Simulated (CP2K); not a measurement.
**Input and output of a self-consistent single point for HfP2O7 (Pa-3, 40 atoms in the cell) (CP2K)**

Computed with LDA (Pade form), GPW, DZVP-MOLOPT-SR-GTH basis, GTH-PADE potentials (GTH_POTENTIALS) (CP2K).

The input file:

```
&GLOBAL
  PROJECT bulk
  RUN_TYPE ENERGY_FORCE
  PRINT_LEVEL LOW
&END GLOBAL
&FORCE_EVAL
  METHOD Quickstep
  STRESS_TENSOR ANALYTICAL
  &DFT
    BASIS_SET_FILE_NAME BASIS_MOLOPT
    POTENTIAL_FILE_NAME GTH_POTENTIALS
    &QS
      METHOD GPW
      EPS_DEFAULT 1E-10
    &END QS
    &MGRID
      CUTOFF 500
      REL_CUTOFF 50
      NGRIDS 5
    &END MGRID
    &SCF
      SCF_GUESS ATOMIC
      EPS_SCF 1E-6
      MAX_SCF 100
      ADDED_MOS 40
      &DIAGONALIZATION
        ALGORITHM STANDARD
      &END DIAGONALIZATION
      &MIXING
        METHOD BROYDEN_MIXING
        ALPHA 0.2
        NBUFFER 12
      &END MIXING
    &END SCF
    &KPOINTS
      SCHEME MONKHORST-PACK 3 3 3
    &END KPOINTS
    &XC
      &XC_FUNCTIONAL PADE
      &END XC_FUNCTIONAL
    &END XC
    &PRINT
      &MO
        EIGENVALUES T
        OCCUPATION_NUMBERS T
        NDIGITS 8
        FILENAME mo
        &EACH
          QS_SCF 0
        &END EACH
        ADD_LAST NUMERIC
      &END MO
      &MULLIKEN OFF
      &END MULLIKEN
    &END PRINT
  &END DFT
  &SUBSYS
    &CELL
      ABC 8.38818000 8.38818000 8.38818000
      ALPHA_BETA_GAMMA 90.00000000 90.00000000 90.00000000
      PERIODIC XYZ
    &END CELL
    &COORD
      Hf       0.00000000     0.00000000     0.00000000
      Hf       4.19409000     0.00000000     4.19409000
      Hf       4.19409000     4.19409000     0.00000000
      Hf       0.00000000     4.19409000     4.19409000
      P        0.90508462     7.48309538     3.28900538
      P        7.48309538     0.90508462     5.09917462
      P        3.28900538     0.90508462     7.48309538
      P        5.09917462     7.48309538     0.90508462
      P        5.09917462     5.09917462     5.09917462
      P        3.28900538     3.28900538     3.28900538
      P        7.48309538     3.28900538     0.90508462
      P        0.90508462     5.09917462     7.48309538
      O        0.00000000     0.00000000     4.19409000
      O        4.19409000     0.00000000     0.00000000
      O        4.19409000     4.19409000     4.19409000
      O        0.00000000     4.19409000     0.00000000
      O        0.48005554     6.05978900     3.52857180
      O        7.90812446     2.32839100     4.85960820
      O        3.71403446     2.32839100     7.72266180
      O        4.67414554     6.05978900     0.66551820
      O        4.67414554     6.52248100     4.85960820
      O        3.71403446     1.86569900     3.52857180
      O        7.90812446     1.86569900     0.66551820
      O        0.48005554     6.52248100     7.72266180
      O        3.52857180     0.48005554     6.05978900
      O        4.85960820     7.90812446     2.32839100
      O        7.72266180     3.71403446     2.32839100
      O        0.66551820     4.67414554     6.05978900
      O        4.85960820     4.67414554     6.52248100
      O        3.52857180     3.71403446     1.86569900
      O        0.66551820     7.90812446     1.86569900
      O        7.72266180     0.48005554     6.52248100
      O        6.05978900     3.52857180     0.48005554
      O        2.32839100     4.85960820     7.90812446
      O        2.32839100     7.72266180     3.71403446
      O        6.05978900     0.66551820     4.67414554
      O        6.52248100     4.85960820     4.67414554
      O        1.86569900     3.52857180     3.71403446
      O        1.86569900     0.66551820     7.90812446
      O        6.52248100     7.72266180     0.48005554
    &END COORD
    &KIND Hf
      BASIS_SET DZVP-MOLOPT-SR-GTH-q12
      POTENTIAL GTH-PADE-q12
    &END KIND
    &KIND P
      BASIS_SET DZVP-MOLOPT-SR-GTH-q5
      POTENTIAL GTH-PADE-q5
    &END KIND
    &KIND O
      BASIS_SET DZVP-MOLOPT-SR-GTH-q6
      POTENTIAL GTH-PADE-q6
    &END KIND
  &END SUBSYS
  &PRINT
    &FORCES ON
    &END FORCES
    &STRESS_TENSOR ON
    &END STRESS_TENSOR
  &END PRINT
&END FORCE_EVAL
```

Output, abridged:

```
 GLOBAL| Method name                                                        CP2K
 GLOBAL| Project name                                                       bulk
 GLOBAL| Run type                                                   ENERGY_FORCE

 TOTAL NUMBERS AND MAXIMUM NUMBERS

  Total number of            - Atomic kinds:                                   3
                             - Atoms:                                         40
                             - Shell sets:                                    40
                             - Shells:                                       212
                             - Primitive Cartesian functions:                196
                             - Cartesian basis functions:                    628
                             - Spherical basis functions:                    572

  Maximum angular momentum of- Orbital basis functions:                        3
                             - Local part of the GTH pseudopotential:          2
                             - Non-local part of the GTH pseudopotential:      4

 SCF PARAMETERS         Density guess:                                    ATOMIC
                        max_scf:                                             100
                        max_diis:                                              4
                        eps_scf:                                        1.00E-06
                        eps_diis:                                       1.00E-01
                        eps_eigval:                                     1.00E-05
                        level_shift [a.u.]:                             0.000000
                        added MOs                                        40    0
                        Mixing method:                            BROYDEN_MIXING
                                                charge density mixing in g-space
                        No outer SCF

 Extrapolation method: initial_guess

 Number of electrons:                                                        256
 Number of occupied orbitals:                                                128
 Number of molecular orbitals:                                               168

 Number of orbital functions:                                                572
 Number of independent orbital functions:                                    572

 SCF WAVEFUNCTION OPTIMIZATION

  Step     Update method      Time    Convergence         Total energy    Change
     1 NoMix/Diag. 0.20E+00      -     1.21319600      -703.5769256870 -7.04E+02
     2 Broy./Diag. 0.20E+00      -     0.13651099      -662.1099590764  4.15E+01
     3 Broy./Diag. 0.20E+00      -     0.14417492      -688.0252641209 -2.59E+01
     4 Broy./Diag. 0.20E+00      -     0.01482044      -703.5760533375 -1.56E+01
     5 Broy./Diag. 0.20E+00      -     0.02655538      -700.8378551067  2.74E+00
     6 Broy./Diag. 0.20E+00      -     0.00759178      -701.5324219062 -6.95E-01
     7 Broy./Diag. 0.20E+00      -     0.00135423      -701.4526068961  7.98E-02
     8 Broy./Diag. 0.20E+00      -     0.00159894      -701.5942043926 -1.42E-01
     9 Broy./Diag. 0.20E+00      -     0.00016085      -701.6332550815 -3.91E-02
    10 Broy./Diag. 0.20E+00      -     0.00020066      -701.6444710543 -1.12E-02
    11 Broy./Diag. 0.20E+00      -     0.00007687      -701.6399805763  4.49E-03
    12 Broy./Diag. 0.20E+00      -     0.00003759      -701.6401956367 -2.15E-04
    13 Broy./Diag. 0.20E+00      -     0.00000287      -701.6403599247 -1.64E-04
    14 Broy./Diag. 0.20E+00      -     0.00000460      -701.6404943234 -1.34E-04
    15 Broy./Diag. 0.20E+00      -     0.00000030      -701.6404903546  3.97E-06

  *** SCF run converged in    15 steps ***

  Electronic density on regular grids:       -255.9999999983        0.0000000017
  Core density on regular grids:              255.9999999843       -0.0000000157
  Total charge density on r-space grids:       -0.0000000139
  Total charge density g-space grids:          -0.0000000139

  Overlap energy of the core charge distribution:               0.00000287541148
  Self energy of the core charge distribution:              -1569.69591645117407
  Core Hamiltonian energy:                                    425.44608204021546
  Hartree energy:                                             578.67230688621123
  Exchange-correlation energy:                               -136.06296570523654

  Total energy:                                              -701.64049035457242

 ENERGY| Total FORCE_EVAL ( QS ) energy [hartree]           -701.640516638152690

 FORCES| Atomic forces [hartree/bohr]
 FORCES|   Atom     x               y               z               |f|
 FORCES|      1 -4.15457825E-09  2.55067937E-09  1.12214523E-09   5.00256890E-09
 FORCES|      2 -4.16170925E-09  2.54716232E-09 -9.14069276E-10   4.96421015E-09
 FORCES|      3 -4.15292961E-09 -2.35167212E-09 -9.19414207E-10   4.86029923E-09
 FORCES|      4 -4.15817187E-09 -2.34286655E-09  1.11496450E-09   4.90128175E-09
 FORCES|      5  2.49306891E-03 -2.49306953E-03 -2.49306992E-03   4.31812295E-03
 FORCES|      6 -2.49307566E-03  2.49307568E-03  2.49307565E-03   4.31813372E-03
   [... 29 lines left out ...]
 FORCES|     36 -7.41017439E-03 -1.70006924E-03 -2.25734172E-03   7.93073210E-03
 FORCES|     37  7.41017929E-03 -1.70006846E-03 -2.25733935E-03   7.93073583E-03
 FORCES|     38 -7.41017396E-03  1.70006968E-03  2.25734224E-03   7.93073194E-03
 FORCES|     39 -7.41017490E-03 -1.70007023E-03  2.25734278E-03   7.93073308E-03
 FORCES|     40  7.41018022E-03  1.70006901E-03 -2.25733989E-03   7.93073697E-03
 FORCES| Sum     3.64197341E-09  3.73954464E-09  3.73992925E-09
 FORCES| Total atomic force                                       6.42146676E-09

 STRESS| Analytical stress tensor [bar]
 STRESS|                        x                   y                   z
 STRESS|      x       -3.06235448376E+04   9.76742239737E-04   3.21455844351E-04
 STRESS|      y        9.76742239737E-04  -3.06235785557E+04   1.02805212349E-03
 STRESS|      z        3.21455844351E-04   1.02805212349E-03  -3.06235575035E+04
 STRESS| 1/3 Trace                                            -3.06235602989E+04
```

The run converged in 15 iterations.

The starting cell comes from a database of computed structures (which also holds hypothetical and non-ambient phases and stackings), without a prior relaxation at this level. Values carry the incompleteness of an atom-centred basis. With a pressure of about -3 GPa the cell is away from its equilibrium volume at this level.

Cost on one core of a shared machine: roughly 80 s.
